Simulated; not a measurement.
End structure of H on the 1x1 (001) surface of tetragonal MoSi2 (cut with top plane Si), one in a 2x2 cell, started at the site 'top Si':

Host crystal: tetragonal MoSi2, a metal or without a clear band gap (PBE).

```
CELL_PARAMETERS angstrom
      6.43406     0.00000     0.00000
      0.00000     6.43406     0.00000
      0.00000     0.00000    26.00000
ATOMIC_POSITIONS crystal
  Si 0.00000 0.00000 0.37851
  Si 0.00000 0.50000 0.37851
  Si 0.50000 0.00000 0.37851
  Si 0.50000 0.50000 0.37851
  Mo 0.25000 0.25000 0.42549
  Mo 0.25000 0.75000 0.42549
  Mo 0.75000 0.25000 0.42549
  Mo 0.75000 0.75000 0.42549
  Si 0.00000 0.00000 0.47555
  Si 0.00000 0.50000 0.47555
  Si 0.50000 0.00000 0.47555
  Si 0.50000 0.50000 0.47555
  Si 0.25000 0.25000 0.52421
  Si 0.25000 0.75000 0.52441
  Si 0.75000 0.25000 0.52441
  Si 0.75000 0.75000 0.52498
  Mo 0.00147 0.00147 0.57472
  Mo 0.00147 0.49853 0.57472
  Mo 0.49853 0.00147 0.57472
  Mo 0.49853 0.49853 0.57472
  Si 0.25000 0.25000 0.62515
  Si 0.25000 0.75000 0.62116
  Si 0.75000 0.25000 0.62116
  Si 0.75000 0.75000 0.62250
  H  0.25000 0.25000 0.68296
```

Model: 25-atom slab, 6.3 Å thick at the start under the adsorbate (thin: gaps and levels are the slab's own), 5x5x1 mesh, Fermi-Dirac 0.1 eV, dipole correction, 12 atoms held, the rest relaxed; symmetry of the start imposed; no spin, no spin-orbit, no U, no dispersion correction. At the end it is bonded to Si. In PBE it is, or lies within 0.03 eV of, the lowest of the starts that converged.

A negative adsorption energy means that the adsorbate is more stable on the surface than in its reference.

Q: What change of the step from the bottom to the top vacuum level, against the clean slab does the program with PBE give?

A: 0.028 eV

Q: What is the computed change of the work function (PBE)?

A: 0.012 eV

Q: What work function of the top face does PBE give?

A: 4.45 eV

Q: Predict the adsorption energy against ½ H2(g) from PBE.

A: -0.49 eV
